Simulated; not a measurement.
A self-consistent single point of a (110) slab of MgF2 (cut from a parent of space group no. 136; 12 atoms in the cell) with the unnamed code

Method of the run: PBE, PAW files (plane waves; the unnamed code).

Input:

Unnamed-code input:
```yaml
crystal:
  lattice:
    - [3.013035, 0.000000, 0.000000]
    - [0.000000, 6.452472, 0.000000]
    - [0.000000, 0.000000, 19.836100]
  atoms:
    - { symbol: Mg, position: [0.500000, 0.428571, 0.417738] }
    - { symbol: Mg, position: [0.000000, 0.928571, 0.417738] }
    - { symbol: Mg, position: [0.500000, 0.928571, 0.582262] }
    - { symbol: Mg, position: [0.000000, 0.428571, 0.582262] }
    - { symbol: F, position: [0.000000, 0.428571, 0.352892] }
    - { symbol: F, position: [0.000000, 0.428571, 0.482585] }
    - { symbol: F, position: [0.500000, 0.731491, 0.417738] }
    - { symbol: F, position: [0.500000, 0.125651, 0.417738] }
    - { symbol: F, position: [0.000000, 0.928571, 0.517410] }
    - { symbol: F, position: [0.000000, 0.928571, 0.647108] }
    - { symbol: F, position: [0.500000, 0.231491, 0.582262] }
    - { symbol: F, position: [0.500000, 0.625651, 0.582262] }
basis:
  ecutwfc: 30.9 Ry
kpoints:
  mp_grid: { grid: [7, 4, 1] }
hamiltonian:
  xc: pbe
  pseudopotentials: { paw: { folder: ./paw }, kind: paw }
scf:
  occupations: { method: cold, width: 0.0073 Ry }
output:
  forces: true
  eigenvalues: true
  stress: true
```

The program printed (abridged):

```
WARN the atoms were moved onto the symmetric positions of the space group found under crystal.symmetry.tolerance 1.0e-5 (fractional …
WARN dft: RAYON_NUM_THREADS=1 ignored (pool sized by the plan → 1); use --threads N
Pseudopotentials: kind: paw
Pseudopotential: Mg, paw, valence charge 10
Pseudopotential: F, paw, valence charge 7
Crystal: 12 atoms, lattice volume = 385.644 Å³
Basis set: ecut = 420.4159175005146 eV, 7485 PW (Γ), exchange–correlation on 48×90×270 points (8 copies of the dense FFT grid, shifted against one another)
Bands: 60, of which v1, the nominal top of the filled ones, is band 48 counted from 1 (47 counted from 0)
Symmetry: 8 space group operations
Space group: Pmma (ITA 51), of the structure as read, at distance tolerance 7.3e-5 Å
k-points: 12 of 28
Initial density: superposition of atomic densities (neutral atoms: chi_scale 0, normalization atom)
Initial wavefunctions: pseudopotential atomic-orbital guess
Eigensolver: davidson
Functional: x = pbe(κ = 0.804, μ = 0.2195149727645171), c = pbe(β = 0.06672455060314922)
SCF iter   1: F=—  HF=-14186.601462 eV  |F-HF|=—  |Δ(HF+E_count)|=         —  Δρ=7.55e-2  dr2=2.05e1  ethr=3.10e-3  ⟨swp⟩=9.0  Hψ=3233  notcnv=0  defer=8
all-band conjugate gradients solve this SCF's bands
preconditioner: auto → Resta (q_TF=auto, 2.164 Å⁻¹)
SCF iter   2: F=—  HF=-14180.432228 eV  |F-HF|=—  |Δ(HF+E_count)|=    6.17e0  S|Δr|=    0.00e0  Δρ=3.35e-2  dr2=1.57e0  ethr=3.10e-3  ⟨swp⟩=3.7  Hψ=1639  notcnv=0  defer=80
SCF iter   3: F=—  HF=-14180.120549 eV  |F-HF|=—  |Δ(HF+E_count)|=   3.12e-1  S|Δr|=    0.00e0  Δρ=1.09e-2  dr2=3.64e-1  ethr=1.64e-3  ⟨swp⟩=2.1  Hψ=1199  notcnv=0  defer=80
SCF iter   4: F=—  HF=-14180.111859 eV  |F-HF|=—  |Δ(HF+E_count)|=   8.69e-3  S|Δr|=    0.00e0  Δρ=4.31e-3  dr2=4.26e-2  ethr=3.79e-4  ⟨swp⟩=3.8  Hψ=1098  notcnv=0  defer=80
SCF iter   5: F=—  HF=-14180.105023 eV  |F-HF|=—  |Δ(HF+E_count)|=   6.84e-3  S|Δr|=    0.00e0  Δρ=6.64e-4  dr2=8.57e-4  ethr=4.44e-5  ⟨swp⟩=2.0  Hψ=1140  notcnv=0  defer=80
SCF iter   6: F=—  HF=-14180.105581 eV  |F-HF|=—  |Δ(HF+E_count)|=   5.58e-4  S|Δr|=    0.00e0  Δρ=1.55e-4  dr2=6.52e-5  ethr=8.92e-7  ⟨swp⟩=2.8  Hψ=1320  notcnv=0  defer=80
SCF iter   7: F=—  HF=-14180.105232 eV  |F-HF|=—  |Δ(HF+E_count)|=   3.49e-4  S|Δr|=    0.00e0  Δρ=6.31e-5  dr2=8.33e-6  ethr=6.79e-8  ⟨swp⟩=2.1  Hψ=1211  notcnv=0  defer=80
SCF iter   8: F=—  HF=-14180.105232 eV  |F-HF|=—  |Δ(HF+E_count)|=   1.60e-7  S|Δr|=    0.00e0  Δρ=1.63e-5  dr2=5.10e-7  ethr=8.68e-9  ⟨swp⟩=2.0  Hψ=1014  notcnv=0  defer=80
SCF iter   9: F=-14180.105232 eV  HF=-14180.105232 eV  |F-HF|=2.31e-8  |Δ(HF+E_count)|=   1.44e-7  S|Δr|=    0.00e0  Δρ=3.18e-6  dr2=1.94e-8  ethr=1.04e-10  ⟨swp⟩=18.2  Hψ=4397  notcnv=0
SCF 1 converged in 9 iterations: F = -14180.105232 eV  dr2 = 1.94e-8
SCF converged after 9 iterations
Stability not checked (fill_not_monotonic)
Free energy (F): -14180.105232 eV
Harris-Foulkes:  -14180.105232 eV  (|F-HF|=2.31e-8)
Internal energy: -14180.105232 eV  (E = F + TS)
E sigma→0 (E₀):  -14180.105232 eV
Fermi energy:    -1.533069 eV
Step filling:    the computed levels leave a gap of 5.1382 eV = 51.7 smearing widths
--- Per-component energies (eV) ---
  E_band       = -2374.409049
  E_kinetic    = 1879.586890
  E_local      = -77777.416362  (includes V_loc(G=0)·N_el)
  E_nonlocal   = 1476.761249
  E_hartree    = 36870.716005
  E_xc         = -729.192583
  E_vxc        = -935.955908  (∫ρ·V_xc dr)
  E_paw        = -2845.898034  (= ΣΔE_a)
  E_vpaw       = -758.812518  (= ΣTr[D̂ρ^β])
  E_aug_tail   = 0.004251  (compensation charges beyond the density's cutoff)
  E_ewald      = 26945.333353
  E_smearing   = 0.000000  (= −TS)
  E_closure    = -0.000000  (closes the sum)
  Σ components = -14180.105232   (vs F -14180.105232, Δ=0.00e0)
--- Forces (eV/Å), atoms counted from 1 ---
  atom   1  Mg     0.00000000     0.00000000    -1.49137588
  atom   2  Mg    -0.00000000     0.00000000     0.84421304
  atom   3  Mg     0.00000000     0.00000000     1.49137588
  atom   4  Mg    -0.00000000     0.00000000    -0.84421304
  atom   5  F      0.00000000    -0.00000000     0.48919875
  atom   6  F     -0.00000000     0.00000000     0.61719866
  atom   7  F     -0.00000000     0.78094616    -0.44229259
  atom   8  F      0.00000000    -0.78094616    -0.44229259
  atom   9  F     -0.00000000    -0.00000000    -0.61719866
  atom  10  F      0.00000000     0.00000000    -0.48919875
  atom  11  F     -0.00000000     0.78094616     0.44229259
  atom  12  F      0.00000000    -0.78094616     0.44229259
  max |Σ_I F_I| component: 1.11e-16 eV/Å
--- Stress (GPa, compression-positive) ---
        1.619304       0.000000       0.000000
        0.000000       2.336270       0.000000
        0.000000       0.000000       0.712846
  P = ⅓ Tr σ = 1.5561 GPa (15.561 kbar)
  The stress holds the Pulay correction. Without it, at fixed plane waves, as pw.x and ABINIT print it: P = 1.4294 GPa
--- Band table (eV; the first three rows and the last of 12) ---
  k-point 0: bands = ["-77.2819", "-77.2819", "-75.4581", "-75.4581", "-44.0862", "-44.0861", "-44.0262", "-44.0261", "-43.9984", "-43.9984", "-42.2610", "-42.2608", "-42.2143", "-42.2142", "-42.1827", "-42.1827", "-26.4416", "-26.2848", "-25.9011", [...]
  k-point 1: bands = ["-77.2819", "-77.2819", "-75.4581", "-75.4581", "-44.0862", "-44.0861", "-44.0261", "-44.0261", "-43.9984", "-43.9984", "-42.2610", "-42.2609", "-42.2143", "-42.2142", "-42.1827", "-42.1827", "-26.3962", "-26.2679", "-25.9647", [...]
  k-point 2: bands = ["-77.2819", "-77.2819", "-75.4581", "-75.4581", "-44.0861", "-44.0861", "-44.0261", "-44.0261", "-43.9984", "-43.9984", "-42.2610", "-42.2610", "-42.2142", "-42.2142", "-42.1827", "-42.1827", "-26.2975", "-26.2975", "-25.9956", [...]
  k-point 11: bands = ["-77.2793", "-77.2793", "-75.4555", "-75.4555", "-44.0830", "-44.0830", "-44.0470", "-44.0470", "-44.0149", "-44.0149", "-42.2576", "-42.2576", "-42.2313", "-42.2313", "-42.2030", "-42.2030", "-26.0405", "-26.0405", [...]
```

The run converged in 9 iterations.

The starting cell comes from a database of computed structures (which also holds hypothetical and non-ambient phases and stackings), without a prior relaxation at this level. The slab is cut from that crystal, and its faces are unrelaxed. Its lattice was rescaled in the plane by a random factor within 2.5 % of one. Spin polarisation is off, though cut faces can carry moments; a gap of a slab can lie between surface states. Forces in this geometry exceed 1 eV/Å.
